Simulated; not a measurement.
# TiO2, response to strain

Base system: TiO$_{2}$ in the anatase structure (space group I4_1/amd, No. 141; a = 3.799 Å, c = 9.701 Å). Axes: x, y, z lie along a, b, c of the conventional cell.

Strains are applied to the cell and any free atomic positions relax.

Calculations: PBE (plane waves to 420 eV, PAW, without spin-orbit coupling).

Notes on the quantities. pressure: mean of the normal stresses, compression positive.

```tsv
variant	pressure	band gap	width of the top valence band	volume per atom
base	0.00 GPa	2.13 eV	0.84 eV	11.67 Å³
uniaxial strain ε_zz = +0.60 %	-0.94 GPa	2.14 eV	0.82 eV	11.74 Å³
uniaxial strain ε_zz = +1.20 %	-1.85 GPa	2.15 eV	0.79 eV	11.81 Å³
uniaxial strain ε_zz = +1.80 %	-2.77 GPa	2.17 eV	0.77 eV	11.88 Å³
uniaxial strain ε_zz = +2.40 %	-3.66 GPa	2.18 eV	0.74 eV	11.95 Å³
uniaxial strain ε_zz = +3.00 %	-4.54 GPa	2.19 eV	0.72 eV	12.02 Å³
```

No phonon test of stability was made. All final runs are without spin polarisation.

The program is a code for electronic structure.
